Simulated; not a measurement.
Start from TaSi2 (space group P6_222, No. 180; a = 4.8030 Å, c = 6.6034 Å). Axes: x lies along a and z along c of the hexagonal cell.

Calculations: PBE/PAW, without spin-orbit coupling.

For the base:

The pressure comes out as 0.0 GPa and the shortest interatomic distance is 2.568 Å.

It is then changed as follows: the symmetric strain tensor [-0.0010 -0.0063 -0.0037; -0.0063 -0.0001 0.0075; -0.0037 0.0075 0.0048]; the atoms relax in the strained cell.

Problem. Predict the new energy relative to the base.

Solution. The energy goes up by 3.2 meV/atom.

Problem. Predict the new pressure.

Solution. The pressure (mean of the normal stresses, compression positive) goes from zero to -0.7 GPa.

Problem. How does this affect the shortest interatomic distance?

Solution. The shortest interatomic distance falls by 0.002 Å to 2.566 Å.

Problem. How does this affect the largest internal atomic displacement?

Solution. The largest internal atomic displacement is 0.012 Å.

Without a gap, meshes like the base's 11×11×7 leave anisotropic stresses uncertain by several tenths of a GPa, and small strain energies with them. Whether these cells are dynamically stable was not tested. All final runs are without spin polarisation. An odd electron count without spin: TaSi2.
